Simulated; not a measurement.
**TaAs under a change: x(Bi) = 0.5, 8 atoms, Pc**

Take TaAs (space group I4_1md, No. 109; a = 3.4419 Å, c = 11.7123 Å) as the base.

The other end (x = 1) is TaBi (space group I4_1md, No. 109; a hypothetical phase, not in the database extracts checked): 22.82 Å³/atom, gap zero; this end may not be an ambient phase.

It is then changed as follows: a fraction x = 0.5 of the As sites is given to Bi, ordered in a cell of 8 atoms (starting symmetry Pc) and fully relaxed.

The values are results of an electronic-structure code, r2SCAN, PAW, cutoff 500 eV, no SOC, not measurements. Γ-centred 10×9×8 mesh, Fermi–Dirac width 0.05 eV, for the changed cell.

| quantity | base | changed | shift |
|---|---|---|---|
| volume per atom | 17.34 Å³ | 20.15 Å³ | +2.81 Å³ |
| density | 12.25 g/cm³ | 13.31 g/cm³ | +1.06 g/cm³ |
| shortest interatomic distance | 2.609 Å | 2.627 Å | +0.0175 Å |
| band gap | zero | zero | – |
| mixing energy (to 0.01 eV only: unlike meshes or grids) (against an end that may be hypothetical) | – | +0.12 eV/atom | – |
| deviation of the volume from the linear (Vegard-type) interpolation | – | +0.3 % | – |
| mean first-shell distances | – | As–Ta 2.718 Å (shortest in the end compound: 2.609 Å), Bi–Ta 2.802 Å (shortest in the end compound: 2.863 Å) | – |

Final structure:

```xyz
8
Lattice="5.1652 0.0000 0.0000 0.0000 5.1395 0.0000 -2.5530 0.0000 6.0721" Properties=species:S:1:pos:R:3 pbc="T T T"
Ta     0.1248     4.3507     0.0395
Ta    -0.1296     2.0127     6.0355
Ta    -1.1517     0.7889     3.0755
Ta     1.1469     3.1268     2.9995
Bi     2.6700     4.5480     1.0768
As    -0.0431     1.8831     0.9605
Bi     1.3935     0.5915     4.1129
As    -1.3196     3.2564     3.9966
```

Cost of the whole job for the changed cell (relaxation, final SCF and bands): roughly 25 core-minutes.

These are small ordered cells, not random alloys; other orderings at the same x differ. With Bi and Ta present, leaving out spin-orbit coupling can change the band edges. Stability against distortions was not tested. All final runs are without spin polarisation. TaAs is a Weyl semimetal in experiment too, so its zero gap is no error of the functional.
